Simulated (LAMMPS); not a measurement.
Simulation of Ni (fcc), a cell 115 Å long along the (001) normal (6272 atoms) with 43 % of it melted and the whole then held at 1560 K and zero normal pressure.

Method: classical MD, pair style meam, file MoCoNiVFeAlCr_2nn.meam, run in LAMMPS.

The interface speed (growth positive) is 153 ± 6 m/s and the direction is the crystal grows. The cost is roughly 40 core-minutes.

Potential: file MoCoNiVFeAlCr_2nn.meam of the LAMMPS distribution; its header cites Wang, J., Kwon, H., Kim, H.S. et al. A neural network model for high entropy alloy design. npj Comput Mater 9, 60 (2023).

Uncertainties are statistical and leave out the potential's own error.

```
t (ps)  crystalline share
------  -----------------
0.000               0.575
2.000               0.624
4.000               0.670
6.000               0.730
8.000               0.782
10.00               0.840
12.00               0.895
```
